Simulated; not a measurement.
## Response to strain in ZnF2

The reference is ZnF₂ in the rutile structure (space group P4_2/mnm, No. 136; a = 4.801 Å, c = 3.175 Å). Axes: x, y, z lie along a, b, c of the conventional cell.

Strains are applied to the cell and any free atomic positions relax; under biaxial strain the out-of-plane vector relaxes too.

Method: PBE, PAW, 420 eV (spin-orbit coupling left out).

Notes on the quantities. in-plane stress: mean in-plane stress (compression positive).

| variant | electron mass | out-of-plane strain | in-plane stress |
|---|---|---|---|
| base | 0.41 mₑ along c, 0.45 mₑ across (at Γ) | – | – |
| biaxial strain −3.00 %, plane normal [001], relaxed out of plane | 0.41 mₑ out of plane, 0.44 mₑ in plane (at Γ) | +3.05 % | +3.8 GPa |
| biaxial strain −2.40 %, plane normal [001], relaxed out of plane | 0.40 mₑ out of plane, 0.44 mₑ in plane (at Γ) | +2.39 % | +3.0 GPa |
| biaxial strain −1.80 %, plane normal [001], relaxed out of plane | 0.40 mₑ out of plane, 0.44 mₑ in plane (at Γ) | +1.75 % | +2.2 GPa |
| biaxial strain −1.20 %, plane normal [001], relaxed out of plane | 0.40 mₑ out of plane, 0.44 mₑ in plane (at Γ) | +1.14 % | +1.5 GPa |
| biaxial strain −0.60 %, plane normal [001], relaxed out of plane | 0.41 mₑ out of plane, 0.45 mₑ in plane (at Γ) | +0.56 % | +0.7 GPa |

The levels and masses belong to the bands next to the band gap. Effective masses come from finite differences of ±0.01 Å⁻¹. Stability against distortions was not tested.
